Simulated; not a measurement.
Input and output of a relaxation of the atoms for TlGeCl3 (Cm, 5 atoms in the cell).

Level of theory: LDA (PW92), default PAW files made with PBE (plane waves).

The change in words: one atom moved by 0.15 angstrom; relax: default → atoms; relax.f_tol: default → 0.001 eV/Å. Reference geometry:
```
TlGeCl3
1.0
    3.77602    -3.72119     0.00000
    3.77602     3.72119     0.00000
   -0.10040     0.00000     5.29437
Tl Ge Cl
1 1 3
Direct
  0.98909   0.98909   0.99098
  0.48050   0.48050   0.53254
  0.02002   0.49696   0.52311
  0.49696   0.02002   0.52311
  0.50313   0.50313   0.99439
```

Reference input (self-consistent single point, DFT, LDA (PW92), plane waves, default PAW files made with PBE): basis.ecutwfc = 420 eV; kpoints.mp_grid.grid = 5 5 5; hamiltonian.xc = lda; hamiltonian.pseudopotentials = {kind: paw} (the program's default PAW files); scf.occupations.method = fixed. This run's input differs from it in these lines:

```diff
@@ -7,3 +7,3 @@
   atoms:
-    - { symbol: Tl, position: [0.98909000, 0.98909000, 0.99098000] }
+    - { symbol: Tl, position: [0.98946700, 0.98946700, 1.01931200] }
     - { symbol: Ge, position: [0.48050000, 0.48050000, 0.53254000] }
@@ -21,2 +21,4 @@
   occupations: { method: fixed }
+relax:
+  f_tol: 0.001
 output:
```

The program printed (abridged):

```
   [... SCF lines of the steps left out ...]
relax step   1: F+E_penalty+E_count = -18498.34093173 eV  Δ(F+E_penalty+E_count) = +0.000e0 eV  max|allowed force component| = 9.337e-2 eV/Å  Δτ_max = 0.0000 Å  (7 SCF iters, dr2 threshold 1.00e-7 eV, accepted)
relax step   2: F+E_penalty+E_count = -18498.34387962 eV  Δ(F+E_penalty+E_count) = -2.948e-3 eV  max|allowed force component| = 6.475e-2 eV/Å  Δτ_max = 0.0206 Å  (5 SCF iters, dr2 threshold 5.45e-7 eV, accepted)
   [... lines left out ...]
relax step  16: F+E_penalty+E_count = -18498.49252591 eV  Δ(F+E_penalty+E_count) = -1.707e-5 eV  max|allowed force component| = 4.239e-4 eV/Å  Δτ_max = 0.0064 Å  (6 SCF iters, dr2 threshold 5.59e-9 eV, accepted)
relax step  17: F+E_penalty+E_count = -18498.49252591 eV  Δ(F+E_penalty+E_count) = -1.499e-9 eV  max|allowed force component| = 4.268e-4 eV/Å  Δτ_max = 0.0000 Å  (2 SCF iters, accepted)
relax step  18: F+E_penalty+E_count = -18498.49252752 eV  Δ(F+E_penalty+E_count) = -1.610e-6 eV  max|allowed force component| = 3.137e-4 eV/Å  Δτ_max = 0.0040 Å  (7 SCF iters, accepted)
the relaxation is at rest under the 2 symmetry operations that the run kept from its start: a minimum is not shown …
Free energy (F): -18498.492528 eV
Internal energy: -18498.492528 eV  (E = F + TS)
E sigma→0 (E₀):  -18498.492528 eV
Fermi energy:    3.417234 eV
--- Forces (eV/Å), atoms counted from 1 ---
  atom   1  Tl     0.00010574    -0.00000000     0.00003773
  atom   2  Ge     0.00030814     0.00000000     0.00030899
  atom   3  Cl    -0.00011554     0.00016357    -0.00010282
  atom   4  Cl    -0.00011554    -0.00016357    -0.00010282
  atom   5  Cl    -0.00021050     0.00000000    -0.00012164
--- Stress (GPa, compression-positive) ---
       -1.587928      -0.000000       0.215663
   [... lines left out ...]
    - { symbol: Ge, position: [0.48578715659057453, 0.48578715659057453, 0.5573704251900116] }
    - { symbol: Cl, position: [0.027597269728665393, 0.4959164881674604, 0.5630175720998745] }
    - { symbol: Cl, position: [0.4959164881674605, 0.027597269728665365, 0.5630175720998745] }
    - { symbol: Cl, position: [0.528968522255406, 0.528968522255406, 1.003101533381445] }
```

The run converged. 

Summary of the result:
* **Free energy E − TS (on the zero of these files)**: -18498.4925 eV
* **Top of the valence band (on the code's own zero)**: 3.42 eV
* **Gap on the k-point mesh**: 2.29 eV
* **Pressure**: -1.35 GPa
* **Relaxation steps**: 18

The starting cell comes from a database of computed structures (which also holds hypothetical and non-ambient phases and stackings), without a prior relaxation at this level. Its lattice was rescaled by up to half a per cent. For this run, on top of that: one atom moved by 0.15 angstrom. Spin-orbit coupling is off. The program's pressure includes its estimate of the finite-basis (Pulay) stress.

Cost on one core of a shared machine: roughly 5 min.

Keys are those of the program.
